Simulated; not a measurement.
**BaTe, response to strain**

Take BaTe in the rock salt structure (space group Fm-3m, No. 225; a = 7.064 Å) as the base. Axes: x, y, z lie along the cube axes.

Strains are applied to the cell and any free atomic positions relax; under biaxial strain the out-of-plane vector relaxes too.

Computed with PBE (plane waves to 420 eV, PAW, spin-orbit coupling left out).

```tsv
biaxial strain, plane normal [001], relaxed out of plane (%)	out-of-plane strain (%)
-3	0.87
-2.5	?
-2	0.58
-1.5	0.43
-1	0.29
-0.5	0.14
0	0.00
```

**Question.** Fit ε⊥ = −νε + γε² (strains in %) to the rows shown and predict the withheld row.

**Answer.** Least squares on the printed values gives ν = 0.29 (the biaxial Poisson response) and γ = 0.001 (largest residual 0.00 %); this predicts 0.72 %, and the run gives 0.72 %, in agreement.

No phonon test of stability was made.

The program is a quantum-chemistry and plane-wave code.
